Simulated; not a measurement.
A run: TiO2 with a change (holes 2.0×10^22 cm⁻³); PBEsol (plane waves to 420 eV, PAW, scalar-relativistic without spin-orbit coupling).

Input:

Input:
```yaml
crystal:
  lattice:
    - [-1.8848532238, 1.8848532238, 4.7760717634]
    - [1.8848532238, -1.8848532238, 4.7760717634]
    - [1.8848532238, 1.8848532238, -4.7760717634]
  atoms:
    - { symbol: Ti, position: [0.75, 0.25, 0.5] }
    - { symbol: Ti, position: [0, 0, 0] }
    - { symbol: O, position: [0.9575210194, 0.4575210194, 0.5] }
    - { symbol: O, position: [0.7924789806, 0.7924789806, 0] }
    - { symbol: O, position: [0.5424789806, 0.0424789806, 0.5] }
    - { symbol: O, position: [0.2075210194, 0.2075210194, 0] }
basis: { ecutwfc: 420, ecutrho_ratio: 4, xc_grid: 2, fft_grid_basis: typed }
kpoints: { mp_grid: { grid: [17, 17, 17] } }
hamiltonian:
  xc: pbesol
  dispersion: none
  pseudopotentials: { kind: paw }
total_charge: 1.357425
scf: { occupations: { method: fermi_dirac, width: 0.0259 }, convergence: { dr2_threshold: 0.0000000006 } }
relax: { f_tol: 0.005, max_steps: 30 }
output: { forces: true, stress: true }
checkpoint: { write: state.ck, write_every: 1000 }
```

Output (explanatory and most iteration lines left out):

```
Relaxation: its limit of steps is 30 (relax.max_steps)
Pseudopotential: Ti, paw, valence charge 12
Pseudopotential: O, paw, valence charge 6
Crystal: 6 atoms, lattice volume = 67.871 Å³
Basis set: ecut = 420 eV, 1315 PW (Γ), exchange–correlation on 80×80×80 points (8 copies of the dense FFT grid, shifted against one another)
Bands: 30, of which v1, the nominal top of the filled ones, is band 23 counted from 1 (22 counted from 0)
Symmetry: 16 space group operations
Space group: I41/amd (ITA 141), of the structure as read, at distance tolerance 4.1e-5 Å
k-points: 405 of 4913
Functional: x = pbesol(κ = 0.804, μ = 0.12345679012345678), c = pbesol(β = 0.046)
SCF iter   1: F=—  HF=-7210.247538 eV  |F-HF|=—  |Δ(HF+E_count)|=         —  Δρ=9.65e-2  dr2=7.16e0  ethr=1.77e-3  ⟨swp⟩=5.7  Hψ=50390  notcnv=0
SCF iter   2: F=—  HF=-7210.772910 eV  |F-HF|=—  |Δ(HF+E_count)|=   5.25e-1  Δρ=1.02e-1  dr2=6.91e0  ethr=1.77e-3  ⟨swp⟩=4.0  Hψ=30337  notcnv=0  defer=638
SCF 1 converged in 10 iterations: F = -7208.850327 eV  dr2 = 3.81e-12
relax step   1: F+E_penalty+E_count = -7208.85032660 eV  Δ(F+E_penalty+E_count) = +0.000e0 eV  max|allowed force component| = 5.052e-1 eV/Å  Δτ_max = 0.0000 Å  (10 SCF iters, accepted)
Crystal: 6 atoms, lattice volume = 67.871 Å³
SCF iter   1: F=—  HF=-7208.875812 eV  |F-HF|=—  |Δ(HF+E_count)|=         —  Δρ=2.20e-3  dr2=2.41e-3  ethr=4.99e-6  ⟨swp⟩=1.6  Hψ=35928  notcnv=0  defer=641
SCF iter   2: F=—  HF=-7208.875016 eV  |F-HF|=—  |Δ(HF+E_count)|=   7.96e-4  Δρ=8.91e-4  dr2=3.63e-4  ethr=4.99e-6  ⟨swp⟩=2.1  Hψ=20407  notcnv=0  defer=641
SCF 2 converged in 7 iterations: F = -7208.874892 eV  dr2 = 3.75e-10
relax step   2: F+E_penalty+E_count = -7208.87489170 eV  Δ(F+E_penalty+E_count) = -2.457e-2 eV  max|allowed force component| = 3.256e-1 eV/Å  Δτ_max = 0.0148 Å  (7 SCF iters, accepted)
Crystal: 6 atoms, lattice volume = 67.871 Å³
SCF iter   1: F=—  HF=-7208.896199 eV  |F-HF|=—  |Δ(HF+E_count)|=         —  Δρ=3.98e-3  dr2=7.79e-3  ethr=1.76e-4  ⟨swp⟩=3.3  Hψ=28807  notcnv=0  defer=626
SCF iter   2: F=—  HF=-7208.893757 eV  |F-HF|=—  |Δ(HF+E_count)|=   2.44e-3  Δρ=1.63e-3  dr2=1.26e-3  ethr=1.67e-5  ⟨swp⟩=2.1  Hψ=22431  notcnv=0  defer=629
SCF 3 converged in 8 iterations: F = -7208.893402 eV  dr2 = 1.25e-11
relax step   3: F+E_penalty+E_count = -7208.89340212 eV  Δ(F+E_penalty+E_count) = -1.851e-2 eV  max|allowed force component| = 1.781e-2 eV/Å  Δτ_max = 0.0273 Å  (8 SCF iters, accepted)
Crystal: 6 atoms, lattice volume = 67.871 Å³
SCF iter   1: F=—  HF=-7208.893483 eV  |F-HF|=—  |Δ(HF+E_count)|=         —  Δρ=2.35e-4  dr2=2.70e-5  ethr=5.90e-7  ⟨swp⟩=2.1  Hψ=23701  notcnv=0  defer=629
SCF iter   2: F=—  HF=-7208.893463 eV  |F-HF|=—  |Δ(HF+E_count)|=   2.04e-5  Δρ=1.03e-4  dr2=5.32e-6  ethr=5.79e-8  ⟨swp⟩=2.1  Hψ=20801  notcnv=0  defer=629
SCF 4 converged in 6 iterations: F = -7208.893461 eV  dr2 = 1.18e-10
relax step   4: F+E_penalty+E_count = -7208.89346118 eV  Δ(F+E_penalty+E_count) = -5.906e-5 eV  max|allowed force component| = 3.890e-4 eV/Å  Δτ_max = 0.0016 Å  (6 SCF iters, accepted)
SCF converged after 6 iterations
Free energy (F): -7208.893461 eV
Internal energy: -7208.881845 eV  (E = F + TS)
E sigma→0 (E₀):  -7208.887653 eV
Entropy (-TS):   -0.011616 eV (-1.936 meV/atom)
Fermi energy:    6.327776 eV
--- Forces (eV/Å), atoms counted from 1 ---
  atom   1  Ti     0.00000000     0.00000000     0.00000000
  atom   2  Ti     0.00000000     0.00000000     0.00000000
  atom   3  O      0.00000000     0.00000000     0.00038897
  atom   4  O      0.00000000    -0.00000000    -0.00038897
  atom   5  O     -0.00000000     0.00000000    -0.00038897
  atom   6  O      0.00000000     0.00000000     0.00038897
--- Stress (GPa, compression-positive) ---
       12.094867       0.000000       0.000000
        0.000000      12.094867       0.000000
        0.000000      -0.000000      13.707020
  P = ⅓ Tr σ = 12.6323 GPa (126.323 kbar)
--- Relaxed structure (4 steps of the walk, 4 accepted, 0 SCFs on fresh bases) ---
  atoms:
    - { symbol: Ti, position: [0.75, 0.25, 0.5] }
    - { symbol: Ti, position: [-3.026761255400903e-20, -3.026761255400903e-20, 5.055746914581588e-36] }
    - { symbol: O, position: [0.9621015343085987, 0.4621015343085986, 0.49999999999999994] }
    - { symbol: O, position: [0.7878984656914011, 0.7878984656914011, -4.124425114527086e-35] }
    - { symbol: O, position: [0.5378984656914011, 0.037898465691401095, 0.5] }
    - { symbol: O, position: [0.21210153430859882, 0.21210153430859882, 3.5390228402071123e-35] }
```

Charged cell with a jellium background: band edges are those of the host's band count, energies and stresses are not comparable with the neutral cell, since both depend on the zero chosen for the average potential, and many-body gap narrowing is missing. The lattice was held fixed at that of the relaxed neutral cell; only the atoms moved. Whether these cells are dynamically stable was not tested. The final runs are not spin-polarised. The cell was made from TiO₂ in the anatase structure (space group I4_1/amd, No. 141) by this change: holes 2.0×10^22 cm⁻³.
